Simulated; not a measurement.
A computed series for NbSb2: response to strain

Consider NbSb2 (space group C2/m, No. 12).

```xyz
6
Lattice="5.1141 -1.8073 0.0000 5.1141 1.8073 0.0000 -4.1585 0.0000 7.1955" Properties=species:S:1:pos:R:3 pbc="T T T"
Nb     5.3094     0.0000     5.8302
Nb     0.7603     0.0000     1.3653
Sb     2.3970     0.0000     6.3820
Sb     3.6727     0.0000     0.8135
Sb    -0.7075     0.0000     3.8528
Sb     6.7772     0.0000     3.3426
```

Cartesian axes are those of the cell as printed.

Strains are applied to the cell and any free atomic positions relax.

Levels (PAW): PBEsol (420 eV, no spin-orbit coupling); r2SCAN (500 eV, no spin-orbit coupling).

Pressures by level, all at the geometries relaxed with PBEsol:

```json
[
 {"case": "base", "PBEsol": "0.0 GPa", "r2SCAN": "3.4 GPa"},
 {"case": "isotropic strain −0.78 %", "PBEsol": "2.7 GPa", "r2SCAN": "___"},
 {"case": "tensor shear ε_xy = +1.78 %", "PBEsol": "0.1 GPa", "r2SCAN": "___"}
]
```

### Question
What belongs in the blanks?

### Answer

- isotropic strain −0.78 %, r2SCAN: 6.3 GPa
- tensor shear ε_xy = +1.78 %, r2SCAN: 3.5 GPa

Single points use the geometry relaxed with PBEsol. Their cutoffs differ, which shifts pressures a little. Stability against distortions was not tested. All final runs are without spin polarisation.
